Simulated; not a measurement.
The step of the vacuum level across the slab (top less bottom) in a series of structures.

Cell A: a layer of MoSe2 (P6₃/mmc), 48 atoms, hexagonal cell of 13.11 Å (148.8 Å²), symmetry P3m1 within 0.02 Å, 3.4 Å thick under 16 Å of vacuum, in-plane vectors held at the crystal's; planes from bottom to top: Se16 | Mo16 | Se15S; added, foreign or displaced atoms, within the planes: S bound to 3 Mo at 2.40 Å; spin state with PBE: run without spin, k-point mesh 2×2×1.
```
CELL_PARAMETERS angstrom
     13.10857     0.00000     0.00000
     -6.55429    11.35236     0.00000
      0.00000     0.00000    19.16901
ATOMIC_POSITIONS crystal
  Mo 0.00035 0.00032 0.50034
  Se 0.16829 0.08516 0.58725
  Se 0.16643 0.08311 0.41238
  Mo 0.00035 0.25002 0.50034
  Se 0.16829 0.33313 0.58725
  Se 0.16643 0.33332 0.41238
  Mo 0.99998 0.49997 0.50033
  Se 0.16692 0.58308 0.58767
  Se 0.16656 0.58344 0.41275
  Mo 0.99998 0.75002 0.50033
  Se 0.16692 0.83384 0.58767
  Se 0.16656 0.83312 0.41275
  Mo 0.25012 0.00023 0.49989
  Se 0.41687 0.08516 0.58725
  Se 0.41668 0.08311 0.41238
  Mo 0.25225 0.25112 0.49904
  Se 0.41667 0.33333 0.40957
  Mo 0.25012 0.49988 0.49989
  Se 0.41687 0.58171 0.58725
  Se 0.41668 0.58357 0.41238
  Mo 0.25003 0.75002 0.50033
  Se 0.41676 0.83338 0.58779
  Se 0.41680 0.83340 0.41298
  Mo 0.49998 0.00032 0.50034
  Se 0.66653 0.08347 0.58790
  Se 0.66671 0.08329 0.41296
  Mo 0.49888 0.25112 0.49904
  Se 0.66484 0.33313 0.58725
  Se 0.66689 0.33332 0.41238
  Mo 0.49888 0.49775 0.49904
  Se 0.66484 0.58171 0.58725
  Se 0.66689 0.58357 0.41238
  Mo 0.49998 0.74965 0.50034
  Se 0.66653 0.83306 0.58790
  Se 0.66671 0.83341 0.41296
  Mo 0.75000 0.00000 0.50048
  Se 0.91694 0.08347 0.58790
  Se 0.91659 0.08329 0.41296
  Mo 0.74968 0.25002 0.50034
  Se 0.91662 0.33324 0.58779
  Se 0.91660 0.33320 0.41298
  Mo 0.74977 0.49988 0.49989
  Se 0.91616 0.58308 0.58767
  Se 0.91688 0.58344 0.41275
  Mo 0.74968 0.74965 0.50034
  Se 0.91662 0.83338 0.58779
  Se 0.91660 0.83340 0.41298
  S  0.41667 0.33333 0.57776
```

Cell B: a Janus layer of MoSSe, made from a layer of MoSe2 (P6₃/mmc) with S in place of all Se on the top side, 48 atoms, hexagonal cell of 13.11 Å (148.8 Å²), symmetry P3m1 within 0.02 Å, 3.2 Å thick under 16 Å of vacuum, in-plane vectors held at the crystal's; planes from bottom to top: Se16 | Mo16 | S16; added, foreign or displaced atoms, forming the top plane: 16 times S bound to 3 Mo at 2.42 Å; spin state with PBE: run without spin, k-point mesh 2×2×1.
```
CELL_PARAMETERS angstrom
     13.10857     0.00000     0.00000
     -6.55429    11.35236     0.00000
      0.00000     0.00000    18.97925
ATOMIC_POSITIONS crystal
  Mo 0.00000 0.00000 0.50473
  S  0.16667 0.08333 0.58448
  Se 0.16667 0.08333 0.41579
  Mo 0.00000 0.25000 0.50473
  S  0.16667 0.33333 0.58448
  Se 0.16667 0.33333 0.41579
  Mo 0.00000 0.50000 0.50473
  S  0.16667 0.58333 0.58448
  Se 0.16667 0.58333 0.41579
  Mo 0.00000 0.75000 0.50473
  S  0.16667 0.83333 0.58448
  Se 0.16667 0.83333 0.41579
  Mo 0.25000 0.00000 0.50473
  S  0.41667 0.08333 0.58448
  Se 0.41667 0.08333 0.41579
  Mo 0.25000 0.25000 0.50473
  S  0.41667 0.33333 0.58448
  Se 0.41667 0.33333 0.41579
  Mo 0.25000 0.50000 0.50473
  S  0.41667 0.58333 0.58448
  Se 0.41667 0.58333 0.41579
  Mo 0.25000 0.75000 0.50473
  S  0.41667 0.83333 0.58448
  Se 0.41667 0.83333 0.41579
  Mo 0.50000 0.00000 0.50473
  S  0.66667 0.08333 0.58448
  Se 0.66667 0.08333 0.41579
  Mo 0.50000 0.25000 0.50473
  S  0.66667 0.33333 0.58448
  Se 0.66667 0.33333 0.41579
  Mo 0.50000 0.50000 0.50473
  S  0.66667 0.58333 0.58448
  Se 0.66667 0.58333 0.41579
  Mo 0.50000 0.75000 0.50473
  S  0.66667 0.83333 0.58448
  Se 0.66667 0.83333 0.41579
  Mo 0.75000 0.00000 0.50473
  S  0.91667 0.08333 0.58448
  Se 0.91667 0.08333 0.41579
  Mo 0.75000 0.25000 0.50473
  S  0.91667 0.33333 0.58448
  Se 0.91667 0.33333 0.41579
  Mo 0.75000 0.50000 0.50473
  S  0.91667 0.58333 0.58448
  Se 0.91667 0.58333 0.41579
  Mo 0.75000 0.75000 0.50473
  S  0.91667 0.83333 0.58448
  Se 0.91667 0.83333 0.41579
```

Computed with an electronic-structure code (plane waves, PAW), the program's default PAW set, cutoff 420 eV. The structures are at rest with PBE+D3(BJ), within the held lattices; other levels are single points on them. Neutral cells; Fermi-Dirac smearing of at most 0.05 eV in the solids, energies taken to zero width. The lattices are those relaxed with PBE+D3(BJ), so at other levels the solids can be strained, which adds to the spread. Larger cells are relaxed from a start prepared with the learned potential CHGNet till forces fall under 0.03 eV/Å, which some starts already meet. The structures are the rest points that the relaxations reached, not proven lowest. No Hubbard U is applied. Values are for these cell sizes. Spin-orbit coupling is left out. A dispersion term ran beside these levels; it doesn't touch the electrons. The step measures the slab's dipole per area along the normal.

Problem. Give the step of the vacuum level across the slab (top less bottom) (eV) at the level PBE, cell by cell.

Solution. 
| system | PBE |
|---|---|
| A | 0.04 |
| B | 0.75 |

With PBE the value of B exceeds that of A by 0.71 eV.

Problem. Does the picture change with the functional?

Solution. 
```
system  HSE06
------  -----
A        0.04
B        0.78
```

With HSE06 the value of B exceeds that of A by 0.74 eV.

The program is a first-principles code.
